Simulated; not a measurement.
Base system: LiTaO3 (space group R3c, No. 161).

```
LiTaO3
1.0
    2.56833     1.48282     4.60031
   -2.56833     1.48282     4.60031
    0.00000    -2.96565     4.60031
Li Ta O
2 2 6
Direct
  0.70482   0.70482   0.70482
  0.20482   0.20482   0.20482
  0.98786   0.98786   0.98786
  0.48786   0.48786   0.48786
  0.62250   0.87186   0.26267
  0.87186   0.26267   0.62250
  0.26267   0.62250   0.87186
  0.76267   0.37186   0.12250
  0.37186   0.12250   0.76267
  0.12250   0.76267   0.37186
```

Method: r2SCAN (plane waves to 500 eV, PAW, scalar-relativistic without spin-orbit coupling).

Base values:

The lattice parameter a comes out as 5.137 Å and the c/a ratio is 2.687.

The change: cell and atoms relaxed at a pressure of 5 GPa.

Task: What happens to the lattice parameter a?

Result: The lattice parameter a drops by 0.0674 Å, from 5.137 Å to 5.069 Å.

Task: Predict the new c/a ratio.

Result: The c/a ratio grows by 0.013, from 2.687 to 2.700.

Load acts through the strain it causes; cell and atoms are relaxed under it. Stability against distortions was not tested. Competing high-pressure phases were not computed.

The program is a first-principles code.
